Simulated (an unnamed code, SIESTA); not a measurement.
## Code comparison for Tc (P-1, 2 atoms in the cell)

Relaxation of cell and atoms.

```
Tc
1.0
    2.73658     0.00000     0.00000
   -1.36829     2.36995     0.00000
    0.00000     0.00000     4.39490
Tc
2
Cartesian
 -0.00291   1.57717   1.10966
  1.37120   0.79277   3.28524
```

Shared settings, as the unnamed code writes them: kpoints.mp_grid.grid = 10 10 6; scf.occupations.method = fermi_dirac; scf.occupations.width = 0.1 eV. Potentials and cutoffs stand in the table.

```csv
code,model,final volume (Å³/atom),cutoff
unnamed code,"PBE, default PAW files",14.45,500 eV
SIESTA,"GGA PBE, numerical atomic orbitals DZP, PseudoDojo PBE standard norm-conserving potentials (rewritten from UPF to PSML)",14.58,grid 300 Ry
```

On the unnamed code's run: spin polarisation is off.

The spread over the programs that give each value: final volume within 0.13 Å³/atom.

SIESTA uses small atom-centred bases, whose incompleteness enters pressures, forces and empty levels differently from a plane-wave cutoff. The programs treat the finite-basis stress differently while the cell relaxes: the unnamed code adds an estimate of it.

The starting cell comes from a database of computed structures (which also holds hypothetical and non-ambient phases and stackings), without a prior relaxation at this level. Its atoms were displaced at random from the sites of space group no. 194.

Keys are those of the unnamed code.
